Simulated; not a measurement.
A geometry from early in the relaxation of CO2 on monolayer 1H MoS2, one in a 3x3 cell, started at the site 'bridge S-S (span 3.2 Å)'.

Host crystal: monolayer 1H MoS2, with a band gap (PBE, scalar-relativistic without spin-orbit coupling).

```yaml
crystal:
  lattice:
    - [9.55396, 0.00000, 0.00000]
    - [-4.77698, 8.27397, 0.00000]
    - [0.00000, 0.00000, 22.50000]
  atoms:
    - { symbol: Mo, position: [0.11124, 0.22207, 0.49876] }
    - { symbol: Mo, position: [0.11067, 0.55563, 0.49846] }
    - { symbol: Mo, position: [0.11138, 0.88939, 0.49885] }
    - { symbol: Mo, position: [0.44435, 0.22182, 0.49930] }
    - { symbol: Mo, position: [0.44444, 0.55556, 0.50000] }
    - { symbol: Mo, position: [0.44483, 0.88915, 0.49931] }
    - { symbol: Mo, position: [0.77802, 0.22199, 0.49906] }
    - { symbol: Mo, position: [0.77748, 0.55502, 0.49895] }
    - { symbol: Mo, position: [0.77774, 0.88843, 0.49851] }
    - { symbol: S, position: [0.22199, 0.11065, 0.56806] }
    - { symbol: S, position: [0.22142, 0.44607, 0.56733] }
    - { symbol: S, position: [0.22174, 0.77750, 0.56815] }
    - { symbol: S, position: [0.55635, 0.11142, 0.56861] }
    - { symbol: S, position: [0.55572, 0.44390, 0.56879] }
    - { symbol: S, position: [0.55657, 0.77857, 0.56863] }
    - { symbol: S, position: [0.88812, 0.10813, 0.56711] }
    - { symbol: S, position: [0.88886, 0.44488, 0.56788] }
    - { symbol: S, position: [0.88886, 0.77775, 0.56808] }
    - { symbol: S, position: [0.22280, 0.11169, 0.42968] }
    - { symbol: S, position: [0.22312, 0.44462, 0.42973] }
    - { symbol: S, position: [0.22301, 0.77855, 0.42981] }
    - { symbol: S, position: [0.55582, 0.11119, 0.43007] }
    - { symbol: S, position: [0.55451, 0.44403, 0.43025] }
    - { symbol: S, position: [0.55455, 0.77679, 0.43009] }
    - { symbol: S, position: [0.88920, 0.11138, 0.42937] }
    - { symbol: S, position: [0.88811, 0.44353, 0.42954] }
    - { symbol: S, position: [0.88903, 0.77737, 0.42964] }
    - { symbol: C, position: [0.05607, 0.27805, 0.68738] }
    - { symbol: O, position: [0.17015, 0.26230, 0.68810] }
    - { symbol: O, position: [0.94199, 0.29391, 0.68688] }
```

Set-up: 30 atoms; mesh 2x2x1; 0.01 eV smearing; dipole correction on; one frame; no symmetry held; no spin, no spin-orbit, no U.

### Question
Which of the free atoms feel forces over three tenths of the largest with PBE with D3(BJ) dispersion, and what are they? Held atoms (counted from 1): 5.

### Answer


| atom | Fx (eV/Å) | Fy | Fz |
|---|---|---|---|
| O30 | 0.25 | 0.03 | 0.17 |
| O29 | -0.23 | -0.04 | 0.16 |
| S11 | 0.01 | -0.09 | 0.12 |
| S16 | -0.01 | 0.10 | 0.09 |
| Mo9 | 0.00 | -0.12 | -0.01 |
| C28 | -0.02 | 0.01 | 0.12 |
| Mo2 | -0.05 | 0.06 | 0.00 |
| Mo3 | 0.01 | -0.08 | -0.01 |
